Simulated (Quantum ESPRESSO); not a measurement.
Density of states of YH3O3 (Pm, 14 atoms in the cell).

```
CELL_PARAMETERS angstrom
      6.36691     0.00000     0.00000
      0.00000     3.48443     0.00000
     -3.06596     0.00000     5.68920
ATOMIC_POSITIONS crystal
  Y  0.34065 0.50000 0.67749
  Y  0.65157 0.00000 0.32841
  H  0.84660 0.50000 0.13872
  H  0.26156 0.50000 0.13449
  H  0.85420 0.50000 0.69436
  H  0.13118 0.00000 0.85967
  H  0.72970 0.00000 0.87074
  H  0.13915 0.00000 0.30844
  O  0.89966 0.50000 0.30695
  O  0.38533 0.50000 0.08690
  O  0.68186 0.50000 0.59492
  O  0.08854 0.00000 0.69388
  O  0.60542 0.00000 0.91767
  O  0.31093 0.00000 0.41102
```

Method: LDA (PW92), PseudoDojo standard norm-conserving (LDA) pseudopotentials (plane waves; Quantum ESPRESSO).

SCF settings: ecutwfc = 85 Ry; occupations = fixed; potentials = {Y: Y.upf, H: H.upf, O: O.upf}; K_POINTS = automatic 3 5 3 0 0 0; nbnd = 36; conv_thr = 1e-10 Ry; mixing_beta = 0.4. Keys of the DOS step: nscf.calculation = nscf; nscf.verbosity = high; nscf.nbnd = 45; nscf.startingwfc = random; nscf.diago_thr_init = 1e-06; nscf.K_POINTS = automatic 5 8 5 0 0 0; dos.x.fildos = dos.dat; dos.x.Emin = -15 eV; dos.x.Emax = 30 eV; dos.x.DeltaE = 0.05 eV; dos.x.ngauss = 0; dos.x.degauss = 0.00735 Ry.

The starting cell comes from a database of computed structures (which also holds hypothetical and non-ambient phases and stackings), without a prior relaxation at this level.

Total DOS (both spins), as means of the tabulated values in each energy bin; the zero is the program's Fermi level or highest filled level, and the curve is cut to this window:

| E (eV) | states/eV/cell |
|---|---|
| -7.75 | 0.00 |
| -7.25 | 0.00 |
| -6.75 | 0.00 |
| -6.25 | 0.01 |
| -5.75 | 5.78 |
| -5.25 | 6.96 |
| -4.75 | 5.65 |
| -4.25 | 5.95 |
| -3.75 | 0.00 |
| -3.25 | 0.34 |
| -2.75 | 3.93 |
| -2.25 | 8.89 |
| -1.75 | 11.9 |
| -1.25 | 11.5 |
| -0.75 | 8.47 |
| -0.25 | 2.60 |
| 0.25 | 0.02 |
| 0.75 | 0.00 |
| 1.25 | 0.00 |
| 1.75 | 0.00 |
| 2.25 | 0.00 |
| 2.75 | 0.00 |
| 3.25 | 0.00 |
| 3.75 | 0.17 |
| 4.25 | 1.19 |
| 4.75 | 1.37 |
| 5.25 | 0.99 |

The gap on the k-mesh of the DOS step is 3.58 eV.
